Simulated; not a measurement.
The parent structure is a 9-atom supercell of MoS₂ in the 3R-MoS2 type structure (space group R3m, No. 160; a = 3.175 Å, c = 18.586 Å (hexagonal axes); layered, stacked along the Cartesian z axis) at its relaxed geometry.

Method: r2SCAN+rVV10 (PAW; 500 eV plane waves; no spin-orbit coupling), earlier PAW set.

One neutral defect a cell, atoms relaxed at fixed cell.

One change was made to it. Results:

| quantity | base | after |
|---|---|---|
| largest displacement of a host atom from its site in the perfect cell | – | 0.06 Å |
| pressure | 0.0 GPa | -4.5 GPa |

Question: Name the change that was made.
A) Ru on a Mo site, symmetric start
B) H interstitial (started 2.07 Å from the nearest host atom)
C) Pd on a S site
D) S vacancy

Answer: D, S vacancy. For comparison, the pressure in the other runs: Ru on a Mo site, symmetric start gives 0.8 GPa; Pd on a S site gives -3.6 GPa; H interstitial (started 2.07 Å from the nearest host atom) gives 0.9 GPa.

The magnetic state is the one reached from the starting moments; the real material's order can differ, and small cells can't hold many antiferromagnetic ones. The cell is small, so the values are those of an ordered compound at a high defect concentration; dilute-limit values will differ. The mesh was chosen for an insulator and is coarse for the gapless case. Defects with a symmetric start kept the site's symmetry and may sit on a saddle; the others started slightly shaken. Seeded moments were not kept for S vacancy, Ru on a Mo site, Pd on a S site and H interstitial (started 2.07 Å from the nearest host atom).
